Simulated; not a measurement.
## CdS, response to strain

Take CdS in the wurtzite structure (space group P6_3mc, No. 186; a = 4.196 Å, c = 6.830 Å) as the base. Axes: x lies along a and z along c of the hexagonal cell.

Strains are applied to the cell and any free atomic positions relax.

Level of theory: PBE, no spin-orbit coupling.

Notes on the quantities. energy relative to the base: free energy F.

```json
[
 {"variant": "base", "electron mass": "0.12 mₑ along c, 0.13 mₑ across (at Γ)", "band gap": "1.11 eV", "energy relative to the base": "0 meV/atom", "shortest interatomic distance": "256.5 pm"},
 {"variant": "tensor shear ε_xz = +2.00 %", "electron mass": "0.12 mₑ along z, 0.13 mₑ across (at Γ)", "band gap": "1.06 eV", "energy relative to the base": "+2.0 meV/atom", "shortest interatomic distance": "256.2 pm"},
 {"variant": "tensor shear ε_xz = +1.33 %", "electron mass": "0.12 mₑ along z, 0.13 mₑ across (at Γ)", "band gap": "1.08 eV", "energy relative to the base": "+0.9 meV/atom", "shortest interatomic distance": "256.3 pm"},
 {"variant": "tensor shear ε_xz = +1.00 %", "electron mass": "0.12 mₑ along k, 0.13 mₑ across (at Γ)", "band gap": "1.09 eV", "energy relative to the base": "+0.5 meV/atom", "shortest interatomic distance": "256.3 pm"},
 {"variant": "tensor shear ε_xz = +1.67 %", "electron mass": "0.12 mₑ along z, 0.13 mₑ across (at Γ)", "band gap": "1.07 eV", "energy relative to the base": "+1.4 meV/atom", "shortest interatomic distance": "256.2 pm"},
 {"variant": "tensor shear ε_xz = +0.67 %", "electron mass": "0.12 mₑ along z, 0.13 mₑ across (at Γ)", "band gap": "1.10 eV", "energy relative to the base": "+0.2 meV/atom", "shortest interatomic distance": "256.4 pm"},
 {"variant": "tensor shear ε_xz = +0.33 %", "electron mass": "0.12 mₑ along z, 0.13 mₑ across (at Γ)", "band gap": "1.11 eV", "energy relative to the base": "+0.1 meV/atom", "shortest interatomic distance": "256.5 pm"}
]
```

Effective masses come from finite differences of ±0.01 Å⁻¹. Along k means along the line from Γ to the band edge. Whether these cells are dynamically stable was not tested.
